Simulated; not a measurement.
Competing hops of O vacancy in beta Ga2O3 strained by +1.5 % along x and y, z held, charge state +2

System: O vacancy in beta Ga2O3 strained by +1.5 % along x and y, z held (charge state +2). All values below come from PBE, PAW (plane waves to 420 eV).

Cell of 120 host sites held at the strained lattice (strain from the relaxed PBE one, atoms relaxed); the Γ point alone; Fermi-Dirac width 0.01 eV, spin-restricted; finite-size errors left in. No zero-point or tunnelling terms. The charge state is imposed; whether it is stable for some Fermi level was not computed. Forms of the defect that were not tried may lie lower.

Barriers: single points on a 2×2×2 k-point mesh shifted by half a step at the bands' geometries (they differ from the bands' own by up to 0.10 eV, and are uncertain by about as much).

```
Route                                                                                 Start site over the lowest site run (eV)  Hop (Å)  Forward barrier (eV)  Backward barrier (eV)                           Neighbours at the start                          Neighbours at the saddle                        Saddle order  Forward, on the band's own sampling (eV)
------------------------------------------------------------------------------------  ----------------------------------------  -------  --------------------  ---------------------  ------------------------------------------------  ------------------------------------------------  ----------------------------------  ----------------------------------------
one O atom jumps into the vacancy from a nearby O site (strongly reconstructed ends)                                      0.00     2.54                  1.20                   1.20  Ga at 1.96, Ga at 2.04, Ga at 2.11, Ga at 2.20 Å                                    2 Ga at 1.78 Å  not checked, on a symmetry element                                      1.11
one O atom jumps into the vacancy from a nearby O site (strongly reconstructed ends)                                      0.23     2.38                  1.15                   1.38            Ga at 1.96, 2 Ga at 2.05, Ga at 2.21 Å                                    2 Ga at 1.79 Å  not checked, on a symmetry element                                      1.10
one O atom jumps into the vacancy from a nearby O site (strongly reconstructed ends)                                      0.23     3.00                  1.42                   0.66              Ga at 1.82, Ga at 1.89, Ga at 2.04 Å                          Ga at 1.73, Ga at 1.93 Å                         not checked                                      1.40
one O atom jumps into the vacancy from a nearby O site (strongly reconstructed ends)                                      0.00     2.93                  1.79                   0.80                        2 Ga at 1.89, Ga at 1.97 Å  Ga at 1.92, Ga at 1.95, Ga at 2.37, Ga at 2.38 Å                         not checked                                      1.78
```

Paths come from CI-NEB runs. Of the routes that converged and passed our checks, the lowest saddle point lies 1.20 eV above the lowest of the sites run (one O atom jumps into the vacancy from a nearby O site (strongly reconstructed ends)); other sites, such as split forms, and other routes may lie lower. A band can be held on a symmetry element, so unchecked saddle points there may be too high.
